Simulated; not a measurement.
Base system: Pb in the fcc (Cu type) structure (space group Fm-3m, No. 225; a = 4.9311 Å).

Modification: a hydrostatic pressure of 75 GPa.

Levels (PAW): PBEsol (420 eV, no SOC); PBEsol+SOC (420 eV, noncollinear with spin-orbit coupling).

The geometry is relaxed with PBEsol.

| Property | Result |
|---|---|
| PBEsol pressure | 75.0 GPa |

Q: Predict the pressure from PBEsol+SOC.

A: The pressure falls by 1.9 GPa (75.0 GPa → 73.1 GPa).

Single points use the geometry relaxed with PBEsol. Differences between runs with and without spin-orbit coupling are approximate. Load acts through the strain it causes; cell and atoms are relaxed under it. No phonon test of stability was made. Measured, Pb leaves this structure (for hcp) near 14 GPa (room temperature; as listed in arXiv:1906.07825).
